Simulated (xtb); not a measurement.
xtb 6.7.1, GFN2-xTB: Ca(NMe2)(k2OAc)(NH3)2 (CC1[O][Ca](<-[NH3])(<-[NH3])(<-[O]=1)[N](C)C), 25 atoms. The geometry is a generated start, not checked to be a minimum at this level.

```json
{
  "run_flags": "--grad",
  "method": "GFN2-xTB",
  "--acc": "1 (default)",
  "--etemp (K)": "300 (default)",
  "basis_functions": "61",
  "valence_electrons": "60"
}
```

```xyz
25

Ca     0.7873    -0.7386     0.0254
N      0.1876     0.9887    -1.1032
C     -0.6089     1.9094    -0.3367
C     -0.4344     0.7764    -2.3841
H     -0.7200     2.8724    -0.8655
H     -1.6368     1.5325    -0.1393
H     -0.1242     2.0986     0.6245
H     -1.4387     0.3044    -2.3112
H     -0.5749     1.7353    -2.9141
H      0.2047     0.1396    -3.0006
C     -1.4600    -0.1957     3.1814
C     -0.5159    -0.5885     2.0529
O      0.6487    -0.1466     2.0685
O     -0.9459    -1.3309     1.1457
H     -2.3005    -0.8823     3.2220
H     -0.9208    -0.1893     4.1252
H     -1.8254     0.8101     2.9816
N      2.9586     0.5277    -0.2381
H      3.2152     0.9165     0.6649
H      2.2446     1.1403    -0.6416
H      3.7741     0.5508    -0.8415
N      0.0670    -2.8808    -1.2536
H     -0.7131    -2.8802    -0.5998
H      0.4399    -3.8257    -1.2956
H     -0.3080    -2.6440    -2.1674
```

One run each on 1 thread. Values of broydamp tried: 0.02, 0.05, 0.1, 0.2, 0.4 (default), 0.6, 0.8, 1.

Question: How does the count of SCC iterations change with broydamp, and where is it least?

Answer: Fewest SCC iterations, within one of each other: 0.4 (default) with 13, 0.6 with 14. The count rises to 23 at 0.02. All converge to one solution.

```csv
broydamp,SCC iterations,end
0.02,23,same solution
0.05,20,same solution
0.1,17,same solution
0.2,15,same solution
0.4 (default),13,same solution
0.6,14,same solution
0.8,15,same solution
1,15,same solution
```
